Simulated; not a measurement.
Base system: KNbO$_{3}$ (space group P4mm, No. 99; a = 3.992 Å, c = 4.229 Å).

(Cell as relaxed with PBE.)

Levels (PAW, earlier PAW set): PBE (420 eV, no SOC); r2SCAN (500 eV, no spin-orbit coupling).

Each level relaxes its own structure.

```csv
quantity,PBE,r2SCAN
volume per atom,13.48 Å³,12.99 Å³
lattice parameter a,3.992 Å,3.975 Å
lattice parameter c,4.229 Å,4.110 Å
band gap,1.60 eV,2.01 eV
gap character,"indirect, A → Γ","indirect, A → Γ"
```

PBE's volume per atom lies 0.49 Å³ above r2SCAN's (3.8 %); PBE's lattice parameter a lies 0.017 Å above r2SCAN's (0.4 %); PBE's lattice parameter c lies 0.1183 Å above r2SCAN's (2.9 %); PBE's band gap lies 0.41 eV below r2SCAN's; the two agree on the gap character. Neither level is exact; r2SCAN is the comparison here, not a measurement.

No phonon test of stability was made. This is not the structure that KNbO3 has at room temperature and ambient pressure.
